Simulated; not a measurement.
Base system: ZnS in the zinc blende structure (space group F-43m, No. 216).

```
CELL_PARAMETERS angstrom
      0.00000     2.67832     2.67832
      2.67832     0.00000     2.67832
      2.67832     2.67832     0.00000
ATOMIC_POSITIONS crystal
  Zn 0.00000 0.00000 0.00000
  S  0.25000 0.25000 0.25000
```

Cartesian axes are those of the cell as printed.

Calculations: PBEsol (plane waves to 420 eV, PAW, spin-orbit coupling left out).

Strains are applied to the cell and any free atomic positions relax; under biaxial strain the out-of-plane vector relaxes too.

One change was made to it. Results:

| quantity | base | after |
|---|---|---|
| pressure (mean of the normal stresses, compression positive) | -0.01 GPa | -1.45 GPa |
| electron mass | 0.17 mₑ (at Γ) | 0.16 mₑ (at Γ) |

Q: Which of these changes matches the shifts?
A. biaxial strain +2.50 %, plane normal [001], relaxed out of plane
B. biaxial strain −2.00 %, plane normal [001], relaxed out of plane
C. biaxial strain +2.00 %, plane normal [001], relaxed out of plane
D. biaxial strain −1.00 %, plane normal [001], relaxed out of plane

A: A, biaxial strain +2.50 %, plane normal [001], relaxed out of plane. For comparison, the pressure in the other runs: biaxial strain −1.00 %, plane normal [001], relaxed out of plane gives 0.64 GPa; biaxial strain −2.00 %, plane normal [001], relaxed out of plane gives 1.32 GPa; biaxial strain +2.00 %, plane normal [001], relaxed out of plane gives -1.17 GPa.

The levels and masses belong to the bands next to the band gap. Masses are band curvatures over ±0.01 Å⁻¹ around the edge. No phonon test of stability was made.

The program is a code for electronic structure.
